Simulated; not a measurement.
**Unnamed-code run on SrAl2 (Imma, 6 atoms in the cell): self-consistent single point**

Level of theory: LDA (PW92), PAW files made with PBE (plane waves; the unnamed code).

Input as run:

Unnamed-code input:
```yaml
crystal:
  lattice:
    - [-2.462182, 4.056785, 4.048309]
    - [2.462182, -4.056785, 4.048309]
    - [2.462182, 4.056785, -4.048309]
  atoms:
    - { symbol: Sr, position: [0.300330, 0.550330, 0.750000] }
    - { symbol: Sr, position: [0.699670, 0.449670, 0.250000] }
    - { symbol: Al, position: [0.270830, 0.839370, 0.431460] }
    - { symbol: Al, position: [0.729170, 0.160630, 0.568540] }
    - { symbol: Al, position: [0.907910, 0.839370, 0.068540] }
    - { symbol: Al, position: [0.092090, 0.160630, 0.931460] }
basis:
  ecutwfc: 420.0 eV
kpoints:
  mp_grid:
    grid: [6, 6, 6]
hamiltonian:
  xc: lda
  pseudopotentials:
    paw: { folder: ./paw }
    kind: paw
scf:
  occupations:
    method: gaussian
    width: 0.1 eV
output:
  forces: true
  eigenvalues: true
  stress: true
```

Log, with long lists cut:

```
Pseudopotentials: kind: paw
Pseudopotential: Sr, paw, valence charge 10
Pseudopotential: Al, paw, valence charge 3
Crystal: 6 atoms, lattice volume = 161.747 Å³
Basis set: ecut = 420 eV, 3189 PW (Γ)
Bands: 22, of which v1, the nominal top of the filled ones, is band 16 counted from 1 (15 counted from 0)
Symmetry: 8 space group operations
Space group: Imma (ITA 74), of the structure as read, at distance tolerance 5.4e-5 Å
k-points: 46 of 216
PAW frozen core: Sr, regenerated for the run's functional, and the local potential with it
PAW frozen core: Al, regenerated for the run's functional, and the local potential with it
Initial density: superposition of atomic densities (chi_scale 0.1, normalization cell, long waves kept (reshape's long-wave potential 0.00 eV rms))
Initial wavefunctions: pseudopotential atomic-orbital guess
Eigensolver: davidson
Functional: x = slater, c = lda
SCF iter   1: F=—  HF=-8941.800013 eV  |F-HF|=—  |Δ(HF+E_count)|=         —  Δρ=1.59e-2  dr2=5.28e-1  ethr=3.10e-3  ⟨swp⟩=10.9  Hψ=7381  notcnv=0
all-band conjugate gradients solve this SCF's bands
preconditioner: auto → Kerker (q_TF=auto, 2.083 Å⁻¹)
SCF iter   2: F=—  HF=-8941.691678 eV  |F-HF|=—  |Δ(HF+E_count)|=   1.08e-1  Δρ=1.04e-2  dr2=2.36e-1  ethr=1.65e-3  ⟨swp⟩=1.3  Hψ=1403  notcnv=0
SCF iter   3: F=—  HF=-8941.618141 eV  |F-HF|=—  |Δ(HF+E_count)|=   7.35e-2  Δρ=1.11e-3  dr2=4.01e-3  ethr=7.36e-4  ⟨swp⟩=2.6  Hψ=1350  notcnv=0  defer=3
SCF iter   4: F=—  HF=-8941.617734 eV  |F-HF|=—  |Δ(HF+E_count)|=   4.07e-4  Δρ=3.31e-4  dr2=3.84e-4  ethr=1.25e-5  ⟨swp⟩=2.6  Hψ=1678  notcnv=0  defer=3
SCF iter   5: F=—  HF=-8941.617696 eV  |F-HF|=—  |Δ(HF+E_count)|=   3.79e-5  Δρ=8.31e-5  dr2=2.55e-5  ethr=1.20e-6  ⟨swp⟩=2.0  Hψ=1209  notcnv=0  defer=3
SCF iter   6: F=—  HF=-8941.617631 eV  |F-HF|=—  |Δ(HF+E_count)|=   6.49e-5  Δρ=1.34e-5  dr2=4.21e-7  ethr=7.97e-8  ⟨swp⟩=2.7  Hψ=1625  notcnv=0  defer=48
SCF iter   7: F=-8941.617631 eV  HF=-8941.617631 eV  |F-HF|=1.37e-8  |Δ(HF+E_count)|=   1.94e-8  Δρ=2.94e-6  dr2=3.04e-8  ethr=3.13e-10  ⟨swp⟩=12.7  Hψ=5951  notcnv=0
SCF 1 converged in 7 iterations: F = -8941.617631 eV  dr2 = 3.04e-8
SCF converged after 7 iterations
Free energy (F): -8941.617631 eV
Harris-Foulkes:  -8941.617631 eV  (|F-HF|=1.37e-8)
Internal energy: -8941.608667 eV  (E = F + TS)
E sigma→0 (E₀):  -8941.613149 eV
Entropy (-TS):   -0.008964 eV (-1.494 meV/atom)
Fermi energy:    6.311600 eV
--- Per-component energies (eV) ---
  E_band       = -204.733393
  E_kinetic    = 546.180382
  E_local      = -1499.688840  (includes V_loc(G=0)·N_el)
  E_nonlocal   = 516.127069
  E_hartree    = 379.248160
  E_xc         = -490.729921
  E_vxc        = -421.417360  (∫ρ·V_xc dr)
  E_paw        = -6965.744609  (= ΣΔE_a)
  E_vpaw       = -104.428730  (= ΣTr[D̂ρ^β])
  E_aug_tail   = -0.000047  (compensation charges beyond the density's cutoff)
  E_ewald      = -1427.811997
  E_core_change = 0.811136  (= ΣΔE_core)
  E_smearing   = -0.008964  (= −TS)
  E_closure    = -0.000000  (closes the sum)
  Σ components = -8941.617631   (vs F -8941.617631, Δ=0.00e0)
--- Forces (eV/Å), atoms counted from 1 ---
  atom   1  Sr     0.00000000     0.00000000    -0.15017023
  atom   2  Sr     0.00000000     0.00000000     0.15017023
  atom   3  Al     0.00000000    -0.01840934     0.01558229
  atom   4  Al     0.00000000     0.01840934    -0.01558229
  atom   5  Al     0.00000000     0.01840934     0.01558229
  atom   6  Al     0.00000000    -0.01840934    -0.01558229
  max |Σ_I F_I| component: 3.82e-17 eV/Å
--- Stress (GPa, compression-positive) ---
       -5.708194       0.000000       0.000000
        0.000000      -5.082382       0.000000
        0.000000       0.000000      -4.941210
  P = ⅓ Tr σ = -5.2439 GPa (-52.439 kbar)
  The stress holds the Pulay correction. Without it, at fixed plane waves, as pw.x and ABINIT print it: P = -5.2543 GPa
--- Band table (eV; the first three rows and the last of 46) ---
  k-point 0: bands = ["-29.3550", "-29.3369", "-11.5229", "-11.4718", "-11.4140", "-11.4133", "-11.3759", "-11.3354", "-1.5564", "1.3612", "2.6608", "3.7385", "4.0454", "4.8183", "4.9303", "5.6327", "6.3209", "7.3626", "7.3712", "7.7072", "7.7568", "8.0774"]
  k-point 1: bands = ["-29.3536", "-29.3379", "-11.5196", "-11.4648", "-11.4424", "-11.3948", "-11.3853", "-11.3441", "-1.3170", "1.4444", "2.1584", "3.3932", "4.3008", "4.5870", "5.0785", "5.3298", "6.8967", "6.9664", "7.5501", "7.6624", "8.3137", "8.5232"]
  k-point 2: bands = ["-29.3499", "-29.3409", "-11.5122", "-11.4803", "-11.4357", "-11.4014", "-11.3903", "-11.3657", "-0.6580", "1.2523", "1.7214", "2.7413", "4.1866", "4.5076", "5.0073", "5.3066", "6.5386", "6.9123", "7.6868", "8.6377", "9.1737", "9.4242"]
  k-point 45: bands = ["-29.3469", "-29.3448", "-11.5454", "-11.5062", "-11.4348", "-11.4033", "-11.3565", "-11.3127", "-0.1346", "0.3183", "1.0262", "3.0793", "4.5899", "5.1999", "6.8571", "6.9618", "7.0767", "7.1644", "7.6646", "7.8516", "8.0324", "8.0368"]
```

The run converged in 7 iterations.

The starting cell comes from a database of computed structures (which also holds hypothetical and non-ambient phases and stackings), without a prior relaxation at this level. Its lattice was rescaled by a random factor within 2.5 % of one. With a pressure of about -5 GPa the cell is away from its equilibrium volume at this level. The unnamed code's pressure includes its estimate of the finite-basis (Pulay) stress.
